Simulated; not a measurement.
**SiH3 on the 1x1 (10-10) surface of wurtzite AlN (cut with top plane Al + N), one in a 2x1 cell, started at the site 'bridge Al-Al-Al-N (span 3.1 Å)'**

The numbers are results of r2SCAN, at the PBE geometry and the start's symmetry (plane waves to 500 eV, PAW), not measurements.

Slab: 36 atoms, 8.9 Å thick at the start under the adsorbate (thin: gaps and levels are the slab's own); k 3x4x1, smearing 0.01 eV, dipole-corrected; single point; no symmetry held, on the structure that PBE left; spin-polarised, ending with about 1.0 μB a cell; orders that need a larger cell were not tried, no spin-orbit, no U, no dispersion correction. The program's check for a lower electronic state was not made. At the end it is bonded to N. In PBE it is, or lies within 0.03 eV of, the lowest of the starts that converged; the order may differ at this level.

```
Quantity                                                                                                                        Value
--------------------------------------------------------------------------------------  ---------------------------------------------
adsorption energy against SiH4(g) − ½ H2(g) at the same level                                                                -0.34 eV
change of the step from the bottom to the top vacuum level, against the clean slab                                            0.59 eV
height of the binding atom over the mean of the host atoms within 0.3 Å of the top one                                        1.843 Å
magnetic moment of the cell                                                                                                   1.00 μB
nearest host atoms of the binding atom                                                        N at 1.79 Å, Al at 2.89 Å, Al at 3.01 Å
note                                                                                    the adsorbate left its starting site by 1.9 Å
cost                                                                                           about 9 core-minutes (a rough figure)
```

A negative adsorption energy means that the adsorbate is more stable on the surface than in its reference.
